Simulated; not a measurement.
This concerns the formation energy of Zr3N4 (I-43d) from the elements. Reaction: 3 Zr (hcp) + 2 N2 (gas) → Zr3N4 (I-43d). A negative value means that the right-hand side lies lower. The value is per atom of the solid.

Zr3N4 (I-43d), 14 atoms in the cell, k-point mesh 8×8×8 on the run's own vectors.
```xyz
14
Lattice="-3.3908 3.3908 3.3908 3.3908 -3.3908 3.3908 3.3908 3.3908 -3.3908" Properties=species:S:1:pos:R:3 pbc="T T T"
N      0.4546     0.4546     0.4546
N      4.6315     1.2407     2.1500
N      2.9361     0.4546    -0.4546
N     -1.2407     1.2407     4.6315
N     -0.4546     2.9361     0.4546
N      2.1500     2.1500     2.1500
N      0.4546    -0.4546     2.9361
N      4.6315    -1.2407     1.2407
Zr     0.0000     1.6954     2.5431
Zr     2.5431     0.0000     1.6954
Zr     0.0000     5.0862     0.8477
Zr     0.8477     0.0000     5.0862
Zr     1.6954     2.5431     0.0000
Zr     5.0862     0.8477     0.0000
```

Zr (hcp, P6₃/mmc), 2 atoms in the cell, k-point mesh 24×24×12 on the run's own vectors. Conventional cell: a = b = 3.2306 Å, c = 5.1778 Å, α = β = 90.00°, γ = 120.00°.

An isolated N2 molecule (singlet) in a box of 11 × 11 × 13 Å.

All numbers come from an electronic-structure code, plane waves with PAW, the program's default PAW set, cutoff 420 eV. The structures are at rest with PBE; other levels are single points on them. HSE06 runs on coarser k-point meshes, mended by the PBE difference between the two meshes. Some cells are metallic or hold partly filled levels, where a hybrid on a coarse mesh is less sure. Neutral cells; Fermi-Dirac smearing of at most 0.10 eV in the solids, energies taken to zero width. The lattices are those relaxed with PBE, so at other levels the solids can be strained. A dispersion term (D3(BJ), or D4 for r2SCAN) was computed beside these levels and is taken off wherever the name lacks it. Nuclei at rest; no vibrational terms. Cells are local rest points, mostly with their start's symmetry.

Predict the value from HSE06.

-1.63 eV/atom, for 3 Zr (hcp) + 2 N2 (gas) → Zr3N4 (I-43d).
